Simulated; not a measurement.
Starting structure for C on the 1x1 (10-10) surface of wurtzite GaN (cut with top plane Ga + N), one in a 2x1 cell, started at the site 'hollow Ga'.

Host crystal: wurtzite GaN, with a band gap (PBE, scalar-relativistic without spin-orbit coupling).

```yaml
crystal:
  lattice:
    - [6.43695, 0.00000, 0.00000]
    - [0.00000, 5.24310, 0.00000]
    - [0.00000, 0.00000, 28.50000]
  atoms:
    - { symbol: Ga, position: [0.25000, 0.02811, 0.34683] }
    - { symbol: Ga, position: [0.75000, 0.02811, 0.34683] }
    - { symbol: N, position: [0.25000, 0.37330, 0.33765] }
    - { symbol: N, position: [0.75000, 0.37330, 0.33765] }
    - { symbol: Ga, position: [0.00000, 0.49269, 0.36591] }
    - { symbol: Ga, position: [0.50000, 0.49269, 0.36591] }
    - { symbol: N, position: [0.00000, 0.86834, 0.36879] }
    - { symbol: N, position: [0.50000, 0.86834, 0.36879] }
    - { symbol: Ga, position: [0.00000, 0.00004, 0.43656] }
    - { symbol: Ga, position: [0.50000, 0.00004, 0.43656] }
    - { symbol: N, position: [0.00000, 0.37432, 0.43473] }
    - { symbol: N, position: [0.50000, 0.37432, 0.43473] }
    - { symbol: Ga, position: [0.25000, 0.49484, 0.46645] }
    - { symbol: Ga, position: [0.75000, 0.49484, 0.46645] }
    - { symbol: N, position: [0.25000, 0.87236, 0.46737] }
    - { symbol: N, position: [0.75000, 0.87236, 0.46737] }
    - { symbol: Ga, position: [0.25000, 0.99484, 0.53355] }
    - { symbol: Ga, position: [0.75000, 0.99484, 0.53355] }
    - { symbol: N, position: [0.25000, 0.37236, 0.53263] }
    - { symbol: N, position: [0.75000, 0.37236, 0.53263] }
    - { symbol: Ga, position: [0.00000, 0.50004, 0.56344] }
    - { symbol: Ga, position: [0.50000, 0.50004, 0.56344] }
    - { symbol: N, position: [0.00000, 0.87432, 0.56527] }
    - { symbol: N, position: [0.50000, 0.87432, 0.56527] }
    - { symbol: Ga, position: [0.00000, 0.99269, 0.63409] }
    - { symbol: Ga, position: [0.50000, 0.99269, 0.63409] }
    - { symbol: N, position: [0.00000, 0.36834, 0.63121] }
    - { symbol: N, position: [0.50000, 0.36834, 0.63121] }
    - { symbol: Ga, position: [0.25000, 0.52811, 0.65317] }
    - { symbol: Ga, position: [0.75000, 0.52811, 0.65317] }
    - { symbol: N, position: [0.25000, 0.87330, 0.66235] }
    - { symbol: N, position: [0.75000, 0.87330, 0.66235] }
    - { symbol: C, position: [0.12500, 0.12082, 0.69534] }
```

The numbers are results of PBE (plane waves to 420 eV, PAW), not measurements.

Set-up: 33 atoms, 9.3 Å thick at the start under the adsorbate (thin: gaps and levels are the slab's own); mesh 3x4x1; 0.01 eV smearing; dipole correction on; 16 atoms held, the rest relaxed; no symmetry held; spin-polarised, no spin-orbit, no U, no dispersion correction. Held atoms (counted from 1): 1, 2, 3, 4, 5, 6, 7, 8, 9, 10, 11, 12, 13, 14, 15, 16.

Question: Which atoms move most when this structure relaxes, how far, and what energy is gained?

Answer: the energy falls by 3.55 eV; the adsorbate paired with a surface N atom. The run ends with a moment of 0.0 μB a cell. At the end it is bonded to N. In PBE it is, or lies within 0.03 eV of, the lowest of the starts that converged. Moves over a fifth of the largest (Å, atoms counted from 1):

```
atom    Δx     Δy    Δz
----  ----  -----  ----
C33   0.76  -1.32  0.23
Ga29  0.00  -0.63  1.00
```

Path of the relaxation:

```
step  E − E_final (eV)
----  ----------------
1                3.547
4                0.878
7                0.155
10               0.075
13               0.056
17               0.032
21               0.005
24               0.000
```
